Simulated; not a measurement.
In a bare Ir wire along [111], 19 atoms a period, spin-degenerate bands cross the Fermi level once between Γ and the zone edge.

Calculation: PBE (plane waves to 420 eV, PAW). Mesh 1×1×10. No spin polarisation, so a magnetic state wasn't tested. Periodic along z alone, with about 11 Å of vacuum beside it. An idealised model, cut from the bulk lattice. It keeps the symmetry and period of its start, so it need not be a minimum against all distortions. Values not marked SOC lack spin–orbit coupling.

Problem. What are the conductance and the two-terminal resistance of a perfect, endless piece?

Solution. Each crossing on the half of the zone with k > 0 has a partner at −k, so it gives one mode in each direction. Counting spin there are 2 modes, each carrying e²/h = 38.74 μS. G = 2 × 38.74 = 77.5 μS and R = 1/G = 12.91 kΩ, whatever the length. Scattering by phonons, roughness and contacts can only raise R.
